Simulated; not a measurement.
A 120-atom cell of Nb on the Li site in ferroelectric LiNbO3, charge +3, off equilibrium (a step of a relaxation). Calculation: PBE, PAW (plane waves to 420 eV). 2×2×2 Γ-centred k-points, spin-polarised from a moment of 1 μB. The relaxation began from host sites, with small random moves.

```
120
Lattice="-5.191 8.990 0.000 10.381 0.000 0.000 0.000 0.000 -14.015" Properties=species:S:1:pos:R:3 pbc="T T T"
Nb     0.050     0.032    -3.052
Li    -0.002    -0.004   -10.059
Li     2.629     1.545    -5.379
Li     2.598     1.490   -12.402
Li     0.034     2.947    -0.719
Li     0.006     3.000    -7.736
Nb    -0.027    -0.034    -6.960
Nb    -0.007     0.052   -13.979
Nb     2.541     1.523    -2.328
Nb     2.592     1.498    -9.328
Nb     0.040     3.039    -4.652
Nb     0.000     2.988   -11.675
O      1.985    -0.012    -3.788
O      3.232     0.041   -10.785
O      1.582     0.166    -8.453
O      3.591     0.175    -1.391
O      0.905     1.289    -1.402
O      4.241     1.280    -8.456
O     -0.647     1.534   -13.134
O      0.677     1.552    -6.167
O      1.018     1.678   -10.792
O      4.179     1.677    -3.777
O      1.694     2.822    -3.804
O      3.529     2.784   -10.794
O      1.957     3.041    -8.449
O      3.233     3.032    -1.456
O     -1.576     3.167    -6.123
O      1.580     3.177   -13.124
O     -0.937     4.277   -13.123
O      0.935     4.277    -6.119
Li     5.183     0.004    -3.062
Li     5.191     0.006   -10.060
Li     7.796     1.543    -5.433
Li     7.787     1.492   -12.396
Li     5.195     2.993    -0.717
Li     5.191     3.002    -7.724
Nb     5.183     0.000    -6.997
Nb     5.183     0.004   -14.011
Nb     7.765     1.539    -2.290
Nb     7.782     1.506    -9.333
Nb     5.187     2.994    -4.673
Nb     5.192     3.005   -11.675
O      7.189     0.050    -3.824
O      8.421     0.046   -10.795
O      6.780     0.181    -8.457
O      8.825     0.147    -1.403
O      6.126     1.290    -1.452
O      9.439     1.294    -8.459
O      4.551     1.545   -13.133
O      5.835     1.535    -6.113
O      6.197     1.680   -10.793
O      9.348     1.641    -3.831
O      6.843     2.786    -3.794
O      8.729     2.791   -10.797
O      7.148     3.035    -8.464
O      8.408     2.981    -1.435
O      3.610     3.177    -6.116
O      6.781     3.172   -13.121
O      4.251     4.274   -13.125
O      6.129     4.275    -6.115
Li    -2.602     4.501    -3.060
Li    -2.603     4.492   -10.064
Li     0.002     5.987    -5.401
Li    -0.006     5.992   -12.395
Li    -2.641     7.465    -0.752
Li    -2.601     7.489    -7.724
Nb    -2.593     4.500    -7.008
Nb    -2.588     4.492   -14.003
Nb     0.008     5.990    -2.331
Nb     0.004     5.994    -9.344
Nb    -2.635     7.474    -4.624
Nb    -2.598     7.498   -11.666
O     -0.648     4.539    -3.789
O      0.641     4.529   -10.799
O     -1.004     4.671    -8.452
O      1.016     4.675    -1.453
O     -1.657     5.783    -1.456
O      1.646     5.785    -8.460
O     -3.234     6.025   -13.125
O     -1.958     6.026    -6.118
O     -1.587     6.160   -10.788
O      1.588     6.170    -3.793
O     -0.951     7.275    -3.784
O      0.950     7.284   -10.790
O     -0.643     7.539    -8.452
O      0.649     7.536    -1.449
O     -4.134     7.692    -6.151
O     -1.008     7.660   -13.134
O     -3.547     8.776   -13.129
O     -1.652     8.773    -6.129
Li     2.588     4.490    -3.059
Li     2.595     4.491   -10.075
Li     5.218     5.940    -5.394
Li     5.190     5.994   -12.393
Li     2.650     7.470    -0.734
Li     2.593     7.500    -7.731
Nb     2.588     4.495    -7.006
Nb     2.595     4.488   -14.003
Nb     5.236     5.994    -2.290
Nb     5.194     5.992    -9.345
Nb     2.621     7.503    -4.718
Nb     2.595     7.494   -11.664
O      4.542     4.538    -3.789
O      5.837     4.527   -10.790
O      4.182     4.676    -8.461
O      6.193     4.671    -1.450
O      3.555     5.765    -1.504
O      6.835     5.783    -8.453
O      1.962     6.034   -13.130
O      3.243     6.033    -6.114
O      3.600     6.164   -10.798
O      6.739     6.139    -3.746
O      4.218     7.328    -3.801
O      6.129     7.273   -10.797
O      4.555     7.538    -8.456
O      5.798     7.531    -1.400
O      1.008     7.665    -6.129
O      4.186     7.660   -13.128
O      1.644     8.779   -13.128
O      3.489     8.749    -6.099
```

Question: Which atoms (counted from 1) feel the largest forces, and how much energy is released by the end of this relaxation?

Answer: 
```csv
atom,Fx,Fy,Fz,size (eV/Å)
Nb71,3.86,-4.16,-4.08,6.99
Nb9,5.67,1.22,0.87,5.87
Nb101,-4.69,-0.79,-1.64,5.03
Nb99,-1.85,-4.62,-0.67,5.02
Nb8,-0.34,-1.93,4.18,4.61
Nb11,0.19,2.72,-3.66,4.57
```
Relaxation lowers the energy by 4.52 eV.
